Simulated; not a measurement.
Cell and atoms of amorphous gallium oxide (Ga24O36):

```xyz
60
Lattice="9.1209 -0.3351 0.1104 -0.3351 9.0874 -0.0021 0.1104 -0.0021 9.7389" Properties=species:S:1:pos:R:3 pbc="T T T"
Ga     8.3099     1.8003     1.2739
Ga    -0.0734     7.8998     2.7440
Ga     5.8333     6.2876     3.1449
Ga     7.5033     7.8093     9.5227
Ga     8.3475     4.4790     2.6692
Ga     2.8015     0.6441     8.2510
Ga     5.5183     8.2507     7.4710
Ga     3.6818     3.9075     4.4421
Ga     3.5993     5.2147     1.1391
Ga     5.2276     0.9691     0.4788
Ga     3.3138     8.2220     2.6884
Ga     0.6315     1.9476     3.7704
Ga     6.6622     4.2376     0.3975
Ga     1.3129     7.2616     0.2882
Ga     8.7528     0.7580     7.6772
Ga     0.5051     5.5633     5.0395
Ga     3.7519     6.6451     5.4383
Ga     6.9732     2.9605     5.4733
Ga     4.8730     4.7437     7.6481
Ga     7.6767    -0.0557     4.5552
Ga     4.6743     0.7339     5.3384
Ga     2.9745     2.1250     1.6605
Ga     1.8278     3.3176     6.6103
Ga     8.0377     5.2811     7.3521
O      1.1837     2.0609     1.9831
O      5.8044     8.6624     5.5328
O      2.3988     5.4953     4.9154
O      7.0712     7.6308     3.2686
O      1.6184     8.1698     8.4751
O      8.0317     1.4715     6.0504
O      7.9160     1.3939     3.1472
O      5.5962     8.4309     9.4788
O      3.5595     3.7715     2.4221
O      3.6224     3.7980     6.6564
O      3.3540     8.3273     4.5776
O      1.4332     1.6963     7.4681
O      4.3482     0.8191     2.2141
O      6.5808     4.9151     2.1894
O      5.2123     2.4342     4.7894
O      7.4506     8.2061     7.6580
O      4.3669     0.4617     7.1886
O      3.6321     1.6489     9.6296
O      8.3930     3.6998     4.4032
O      6.5515     4.0673     6.9573
O      2.0689     2.7053     4.7761
O      4.9655     5.4405     4.5655
O      6.4687     2.3001     0.5484
O      0.4670     4.5177     6.8010
O      7.3592     5.7212     9.0020
O      8.5353     3.6596     1.0271
O      8.6114     7.1649     1.0099
O      1.6861     8.2416     1.9030
O      8.6319     0.6133     9.5790
O      4.3127     6.7438     2.1042
O      0.4507     0.0671     4.2101
O      8.4205     6.3502     5.9444
O      4.9336     4.5809     9.5305
O      0.3558     6.1249     3.1794
O      4.5796     6.6020     7.1391
O      2.0770     5.6213     0.2954
```

These are PBE, scalar-relativistic without spin-orbit coupling (plane waves to 420 eV, PAW) values and carry that method's errors.

The cell was made by melting and quenching with the CHGNet potential and then relaxed with DFT. O atoms were pushed apart under 1.9 Å during the dynamics, to hinder bonds among them. The hot cell started wider than the set density and was brought back towards it in steps. It is the lowest in DFT energy of 2 quenches. It is a model cell: composition and starting density were chosen by hand, and all elements were melted together. No dispersion term was used. A short ab initio anneal came between quench and relaxation. Its density started from a set value of 4.63 and ended at 4.63 g/cm³. Cooling (nominally 440 K/ps over its main leg) ran many orders faster than in experiment, which tends to leave more defects and strain. Values belong to this one cell and scatter from quench to quench. The volume was held where the preparation left it and the shape relaxed, at a PBE pressure of -1.9 GPa (tension). Stress components on the final sampling reach 2.0 GPa.

Cut-offs for bonds: Ga-Ga 2.68 Å, Ga-O 2.34 Å, O-O 1.58 Å. Two cations that share two anions don't count as bonded, nor two that share one unless they lie closer than Ga-Ga 2.61 Å.

Problem. Give the coordination numbers, mean bond lengths and angles.

Solution. 
```json
{
  "Mean coordination of Ga by anions": "4.38 (16 with 4, 7 with 5, 1 with 6)",
  "Mean coordination of O": "2.92 (3 with 2, 33 with 3)",
  "Mean Ga-O bond": "1.930 Å (spread 0.085 Å, 105 counted)",
  "Bond angle at Ga": "mean 107.8°, spread 21.6°",
  "Bond angle at O": "mean 115.3°, spread 16.1°"
}
```

Problem. Which atoms depart from the most common coordination of their element?

Solution. Ga1 has 5 (O53 1.87 Å, O50 1.89 Å, O31 1.96 Å, O47 2.04 Å, O25 2.16 Å); Ga2 has 5 (O58 1.88 Å, O51 1.94 Å, O55 1.94 Å, O52 1.98 Å, O28 2.02 Å); Ga4 has 5 (O51 1.85 Å, O40 1.91 Å, O32 2.01 Å, O53 2.05 Å, O49 2.16 Å); Ga7 has 5 (O59 1.93 Å, O40 1.94 Å, O41 1.99 Å, O26 2.00 Å, O32 2.02 Å); Ga8 has 6 (O46 2.00 Å, O33 2.03 Å, O45 2.04 Å, O27 2.10 Å, O39 2.15 Å, O34 2.22 Å); Ga13 has 5 (O38 1.92 Å, O47 1.95 Å, O49 1.96 Å, O57 1.97 Å, O50 2.06 Å); Ga16 has 5 (O56 1.83 Å, O27 1.90 Å, O58 1.95 Å, O48 2.05 Å, O43 2.10 Å); Ga20 has 5 (O26 1.86 Å, O28 1.92 Å, O55 1.92 Å, O31 2.03 Å, O30 2.17 Å); O29 has 2 (Ga6 1.79 Å, Ga14 1.81 Å); O56 has 2 (Ga24 1.81 Å, Ga16 1.83 Å); O60 has 2 (Ga9 1.79 Å, Ga14 1.81 Å).

Problem. List the pairs of like atoms that count as bonded by the rules above.

Solution. There are none by these rules.
